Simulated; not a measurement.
We look at the formation energy of LiF (I4/mmm) from the elements. Reaction: Li (bcc) + 1/2 F2 (gas) → LiF (I4/mmm). The sign is products less reactants. The value is per atom of the solid.

LiF (I4/mmm), 4 atoms in the cell, strained: lattice held at the given values, k-point mesh 11×11×7 on the run's own vectors.
```
CELL_PARAMETERS angstrom
      2.75100     0.00000     0.00000
      0.00000     2.75100     0.00000
      0.00000     0.00000     4.11845
ATOMIC_POSITIONS crystal
  Li 0.00000 0.00000 0.00000
  F  0.50000 0.50000 0.00000
  F  0.00000 0.00000 0.50000
  Li 0.50000 0.50000 0.50000
```

Li (bcc, Im-3m), 1 atom in the cell, k-point mesh 24×24×24 on the run's own vectors. Conventional cell: a = b = c = 3.4374 Å, α = β = γ = 90.00°.

An isolated F2 molecule (singlet) in a box of 11 × 11 × 13 Å.

Computed with an electronic-structure code (plane waves, PAW), its PAW set soft_1, cutoff 420 eV. The structures are at rest with PBE, within the held lattices; other levels are single points on them. HSE06 runs on coarser k-point meshes, mended by the PBE difference between the two meshes. Some cells are metallic or hold partly filled levels, where a hybrid on a coarse mesh is less sure. Neutral cells; Fermi-Dirac smearing of at most 0.10 eV in the solids, energies taken to zero width. The lattices are those relaxed with PBE or held as stated, so at other levels the solids can be strained, which adds to the spread. A dispersion term (D3(BJ), or D4 for r2SCAN) was computed beside these levels and is taken off wherever the name lacks it. Space groups of crystals are read within 0.01 Å. Nuclei at rest; no vibrational terms.

Q: Predict the value from PBE.

A: -2.93 eV/atom, for Li (bcc) + 1/2 F2 (gas) → LiF (I4/mmm).

Q: How does the value move with the functional?

A: 
| Functional | value (eV/atom) | less PBE |
|---|---|---|
| HSE06 | -3.06 | -0.13 |

The levels shown span 0.13 eV/atom, from HSE06 (-3.06) to PBE (-2.93).

The program is an electronic-structure code.
